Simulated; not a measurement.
The parent structure is LiF in the rock salt structure (space group Fm-3m, No. 225).

```
LiF
1.0
    0.00000     2.03401     2.03401
    2.03401     0.00000     2.03401
    2.03401     2.03401     0.00000
Li F
1 1
Direct
  0.00000   0.00000   0.00000
  0.50000   0.50000   0.50000
```

Cartesian axes are those of the cell as printed.

Level of theory: PBE, no spin-orbit coupling.

Strains are applied to the cell and any free atomic positions relax.

One change was made to it. Results:

| quantity | base | after |
|---|---|---|
| band gap | 8.83 eV | 8.72 eV |
| energy relative to the base (free energy F) | 0 meV/atom | +2.5 meV/atom |
| gap character | direct at Γ | direct at Γ |

### Question
Which of these changes matches the shifts?
(A) tensor shear ε_xy = +0.86 %
(B) tensor shear ε_xy = +2.00 %
(C) tensor shear ε_xy = +0.57 %
(D) tensor shear ε_xy = +1.14 %
(E) tensor shear ε_xy = +1.43 %

### Answer
B, tensor shear ε_xy = +2.00 %. For comparison, the energy relative to the base in the other runs: tensor shear ε_xy = +0.57 % gives +0.2 meV/atom; tensor shear ε_xy = +1.43 % gives +1.3 meV/atom; tensor shear ε_xy = +1.14 % gives +0.8 meV/atom; tensor shear ε_xy = +0.86 % gives +0.5 meV/atom.

Whether these cells are dynamically stable was not tested. Labels are those of the standard path for the cell's own space group.
